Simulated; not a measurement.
The parent structure is C in the diamond structure (space group Fd-3m, No. 227; a = 3.5716 Å). Axes: x, y, z lie along the cube axes.

All numbers come from PBE, no SOC.

Strains are applied to the cell and any free atomic positions relax; under biaxial strain the out-of-plane vector relaxes too.

One change was made to it. Results:

The shortest interatomic distance falls by 0.018 Å to 1.529 Å; the smallest direct gap drops by 0.13 eV to 5.45 eV; the band gap decreases by 0.25 eV to 3.88 eV.

### Question
Which change produced these results?
(A) biaxial strain −1.50 %, plane normal [001], relaxed out of plane
(B) biaxial strain +0.50 %, plane normal [001], relaxed out of plane
(C) biaxial strain +2.50 %, plane normal [001], relaxed out of plane
(D) biaxial strain −2.00 %, plane normal [001], relaxed out of plane

### Answer
D, biaxial strain −2.00 %, plane normal [001], relaxed out of plane. For comparison, the band gap in the other runs: biaxial strain −1.50 %, plane normal [001], relaxed out of plane gives 3.94 eV; biaxial strain +2.50 %, plane normal [001], relaxed out of plane gives 3.29 eV; biaxial strain +0.50 %, plane normal [001], relaxed out of plane gives 3.95 eV.

No phonon test of stability was made.
